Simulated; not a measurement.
**A computed series for MoSi2: response to strain**

Start from MoSi$_{2}$ (space group I4/mmm, No. 139; a = 3.217 Å, c = 7.875 Å; relaxed with 0.1 eV smearing). Axes: x, y, z lie along a, b, c of the conventional cell.

Strains are applied to the cell and any free atomic positions relax; under biaxial strain the out-of-plane vector relaxes too.

Method: PBE, PAW, 420 eV (no spin-orbit coupling).

Candidates:
(a) biaxial strain +1.50 %, plane normal [001], relaxed out of plane
(b) biaxial strain −2.50 %, plane normal [001], relaxed out of plane
(c) biaxial strain +1.00 %, plane normal [001], relaxed out of plane
(d) biaxial strain −3.00 %, plane normal [001], relaxed out of plane
(e) biaxial strain −1.00 %, plane normal [001], relaxed out of plane

Notes on the quantities. in-plane stress: mean in-plane stress (compression positive).

Order them by in-plane stress, highest first.

(d) biaxial strain −3.00 %, plane normal [001], relaxed out of plane (+15.8 GPa), (b) biaxial strain −2.50 %, plane normal [001], relaxed out of plane (+12.9 GPa), (e) biaxial strain −1.00 %, plane normal [001], relaxed out of plane (+4.9 GPa), (c) biaxial strain +1.00 %, plane normal [001], relaxed out of plane (-4.5 GPa), (a) biaxial strain +1.50 %, plane normal [001], relaxed out of plane (-6.6 GPa)

Whether these cells are dynamically stable was not tested. The final runs are not spin-polarised.
